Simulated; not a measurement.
This input is the reference run, Cs₃Bi (space group Fm-3m, No. 225; a model cell, its experimental status unchecked), computed with PBE (plane waves to 420 eV, PAW, no SOC):

Input:
```yaml
crystal:
  lattice:
    - [0, 4.7555123089, 4.7555123089]
    - [4.7555123089, 0, 4.7555123089]
    - [4.7555123089, 4.7555123089, 0]
  atoms:
    - { symbol: Bi, position: [0, 0, 0] }
    - { symbol: Cs, position: [0.5, 0.5, 0.5] }
    - { symbol: Cs, position: [0.25, 0.25, 0.25] }
    - { symbol: Cs, position: [0.75, 0.75, 0.75] }
basis: { ecutwfc: 420, ecutrho_ratio: 4, xc_grid: 2, fft_grid_basis: typed }
kpoints: { mp_grid: { grid: [9, 9, 9] } }
hamiltonian:
  xc: pbe
  dispersion: none
  pseudopotentials: { kind: paw }
scf: { occupations: { method: fermi_dirac, width: 0.05 }, convergence: { dr2_threshold: 0.0000000004 } }
output: { forces: true, stress: true }
checkpoint: { write: state.ck, write_every: 1000 }
```

Q: Write the input for this change: uniaxial stress, 1 GPa tension along z; all other stress components relax to zero.

A: 
Input:
```yaml
crystal:
  lattice:
    - [0, 4.7555123089, 4.7555123089]
    - [4.7555123089, 0, 4.7555123089]
    - [4.7555123089, 4.7555123089, 0]
  atoms:
    - { symbol: Bi, position: [0, 0, 0] }
    - { symbol: Cs, position: [0.5, 0.5, 0.5] }
    - { symbol: Cs, position: [0.25, 0.25, 0.25] }
    - { symbol: Cs, position: [0.75, 0.75, 0.75] }
basis: { ecutwfc: 420, ecutrho_ratio: 4, xc_grid: 2, fft_grid_basis: typed }
kpoints: { mp_grid: { grid: [9, 9, 9] } }
hamiltonian:
  xc: pbe
  dispersion: none
  pseudopotentials: { kind: paw }
scf: { occupations: { method: fermi_dirac, width: 0.05 } }
relax: { f_tol: 0.005, max_steps: 50, cell: { stress_tol: 0.01, sigma_target: [0, 0, -1, 0, 0, 0] } }
output: { forces: true, stress: true }
checkpoint: { write: state.ck, write_every: 1000 }
```
This is the input that was run.

Load acts through the strain it causes; cell and atoms are relaxed under it. sigma_target is in GPa, compression positive, in the order xx, yy, zz, yz, xz, xy. Stability under load was not tested beyond the relaxation. Under uniaxial stress, 1 GPa tension along z the cell changed shape so far that it is another structure.
